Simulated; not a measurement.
Starting structure for H on the 1x1 (100) surface of cubic SrTiO3 (a phase of room or higher temperature, not the 0 K ground state) (cut with top plane 2 O + Ti), one in a 1x1 cell, started at the site 'hollow O-O-Ti'.

Host crystal: cubic SrTiO3, with a band gap (PBE, scalar-relativistic without spin-orbit coupling).

```xyz
14
Lattice="3.9368 0.0000 0.0000 0.0000 3.9368 0.0000 0.0000 0.0000 27.0000" Properties=species:S:1:pos:R:3 pbc="T T T"
O      0.0000     1.9684     9.5853
O      1.9684     0.0000     9.5853
Ti     1.9684     1.9684     9.6748
O      1.9684     1.9684    11.5228
Sr     0.0000     0.0000    11.4058
O      0.0000     1.9684    13.5000
O      1.9684     0.0000    13.5000
Ti     1.9684     1.9684    13.5000
O      1.9684     1.9684    15.4772
Sr     0.0000     0.0000    15.5942
O      0.0000     1.9684    17.4147
O      1.9684     0.0000    17.4147
Ti     1.9684     1.9684    17.3252
H      0.9842     0.9842    18.7147
```

Calculation: PBE (plane waves to 420 eV, PAW).

Model: 14-atom slab, 7.8 Å thick at the start under the adsorbate (thin: gaps and levels are the slab's own), 6x6x1 mesh, Fermi-Dirac 0.01 eV, dipole correction, 5 atoms held, the rest relaxed; start symmetry kept, larger cells not searched; spin-polarised, no spin-orbit, no U, no dispersion correction. Held atoms (counted from 1): 1, 2, 3, 4, 5.

### Question
Which atoms move most when this structure relaxes, how far, and what energy is gained?

### Answer
the energy falls by 0.15 eV. The run ends with a moment of 1.0 μB a cell. At the end the H atom's nearest neighbours are Ti at 2.01 Å and two O at 2.13 Å, too far for an O–H bond. It lies 2.10 eV above half an H2 molecule, so it is unstable against leaving the surface as H2. The kept symmetry stops it from leaning to one of the two O, so this is not to be read as the site that H prefers. Moves over a fifth of the largest (Å, atoms counted from 1):

```json
[
 {"atom": "H14", "Δx": "0.22", "Δy": "0.22", "Δz": "0.26"},
 {"atom": "Ti13", "Δx": "0.08", "Δy": "0.08", "Δz": "0.03"},
 {"atom": "Ti8", "Δx": "0.07", "Δy": "0.07", "Δz": "0.01"},
 {"atom": "Sr10", "Δx": "0.05", "Δy": "0.05", "Δz": "-0.04"}
]
```

Path of the relaxation:

```json
[
 {"step": "1", "E − E_final (eV)": "0.149", "largest force component (eV/Å)": "1.027"},
 {"step": "3", "E − E_final (eV)": "0.068", "largest force component (eV/Å)": "0.272"},
 {"step": "5", "E − E_final (eV)": "0.041", "largest force component (eV/Å)": "0.190"},
 {"step": "7", "E − E_final (eV)": "0.025", "largest force component (eV/Å)": "0.144"},
 {"step": "9", "E − E_final (eV)": "0.016", "largest force component (eV/Å)": "0.135"},
 {"step": "11", "E − E_final (eV)": "0.008", "largest force component (eV/Å)": "0.095"},
 {"step": "13", "E − E_final (eV)": "0.001", "largest force component (eV/Å)": "0.056"},
 {"step": "15", "E − E_final (eV)": "0.000", "largest force component (eV/Å)": "0.022"}
]
```
